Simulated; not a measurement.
Terminations of the (100) surface of rock-salt TiN, measured from the surface 'clean 1x1'. Atoms come from or go to: Ag: fcc Ag, Al: fcc Al, C: graphite, Co: hcp Co, ferromagnetic, Cu: fcc Cu, Mo: bcc Mo, N: ½ N2(g), O: ½ O2(g), Ta: bcc Ta, Ti: hcp Ti, V: bcc V. ΔE is the energy of forming the row's surface from that one (negative: more stable at these reservoirs); the vacuum level's shift is aligned on the shared bottom. No zero-point or thermal terms. These are constructed structures in small cells; real faces may alloy, dewet or reconstruct in larger ones, and not all known structures of the face are among them. Slabs of about 13 Å, Fermi-Dirac smearing of 0.1 eV. Bottom of the slabs: a bare face, its two planes held. Relaxed from the named starts with such symmetry as they have, on meshes of like density; energies extrapolated to zero smearing; spin only where a row says so; no spin-orbit coupling, no U. Brackets mark spin-polarised runs, whose order is one that fits the cell. A dash marks a value that is undefined for that row (no clear gap, or no work function of a gapped slab) or was not read reliably on its mesh.

Method: PBE (plane waves to 420 eV, PAW).

```csv
surface,atoms added per 1x1,ΔE per 1x1 (eV),shift of the vacuum level (eV),work function (eV)
"C on half the N sites of the top plane, c(2x2)","+0.5 C, -0.5 N",0.91,0.49,3.43
"a layer of Ag, one atom over each Ti",+1 Ag,[?],1.24,4.18
top plane replaced by MoO,"+1 Mo, -1 N, +1 O, -1 Ti",[?],0.51,3.49
Ta on all Ti sites of the second plane,"+1 Ta, -1 Ti",[?],0.09,3.04
"top plane replaced by VO [spin, 1.2 μB a cell]","-1 N, +1 O, -1 Ti, +1 V",-0.05,-0.18,2.78
"a layer of Mo, one atom over each N",+1 Mo,[?],1.31,4.23
C on all N sites of the top plane,"+1 C, -1 N",1.92,1.03,3.96
"a layer of Cu, one atom over each N",+1 Cu,1.01,1.93,4.87
clean 1x1,none,0.00,0.00,2.94
"a layer of Co, one atom over each N [spin, 1.4 μB a cell]",+1 Co,[?],1.44,4.37
Al on all Ti sites of the second plane,"+1 Al, -1 Ti",1.83,-0.78,2.11
"Ta on half the Ti sites of the top plane, c(2x2)","+0.5 Ta, -0.5 Ti",0.65,-0.01,2.95
```

### Question
Complete the blanks.

### Answer

- a layer of Ag, one atom over each Ti, ΔE per 1x1 (eV): 0.64
- top plane replaced by MoO, ΔE per 1x1 (eV): 1.65
- Ta on all Ti sites of the second plane, ΔE per 1x1 (eV): 1.75
- a layer of Mo, one atom over each N, ΔE per 1x1 (eV): 1.64
- a layer of Co, one atom over each N [spin, 1.4 μB a cell], ΔE per 1x1 (eV): 1.47
